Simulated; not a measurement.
**Step by step: formation energy of TaRu (P4/mmm) from the elements**

Subject: the formation energy of TaRu (P4/mmm) from the elements. Reaction: Ru (hcp) + Ta (bcc) → TaRu (P4/mmm). A negative value means that the right-hand side lies lower. The value is per atom of the solid.

TaRu (P4/mmm), 2 atoms in the cell; this is a cell whose start was taken from, or built on, an entry of a structure database, and that this text hasn't matched to a measured one; spin state with PBE: run without spin. Conventional cell: a = 3.057 Å, b = 3.057 Å, c = 3.423 Å, α = 90.00°, β = 90.00°, γ = 90.00°.

Method: PAW, neutral cells at 0 K with nuclei at rest, on structures from PBE. The program runs with its default PAW set. Other levels take these structures. The lattices are those relaxed with PBE, so at other levels the solids can be strained, which adds to the spread. A dispersion term (D3(BJ), or D4 for r2SCAN) was computed beside these levels and is taken off wherever the name lacks it. Spin-orbit coupling is left out.

Total energies of the cells in eV, at zero smearing width. They compare only within one column; the weights balance every element.

| cell | atoms | weight | PBE | r2SCAN+D4 |
|---|---|---|---|---|
| TaRu (P4/mmm) | 2 | +2 | -15811.55702 | -15835.98430 |
| Ru (hcp) | 2 | −1 | -11757.37694 | -11781.74516 |
| Ta (bcc) | 1 | −2 | -9932.25093 | -9944.41330 |

PBE: 2 × (-15811.55702) − (-11757.37694) − 2 × (-9932.25093) = -1.235 eV; dividing by 4 atoms gives -0.31 eV/atom.

r2SCAN+D4: 2 × (-15835.98430) − (-11781.74516) − 2 × (-9944.41330) = -1.397 eV; dividing by 4 atoms gives -0.35 eV/atom.

What follows from the PBE value: A formula unit of TaRu has 2 atoms, so it forms with -0.3088 × 2 = -0.618 eV, or -59.6 kJ/mol at 96.485 kJ/mol per eV.
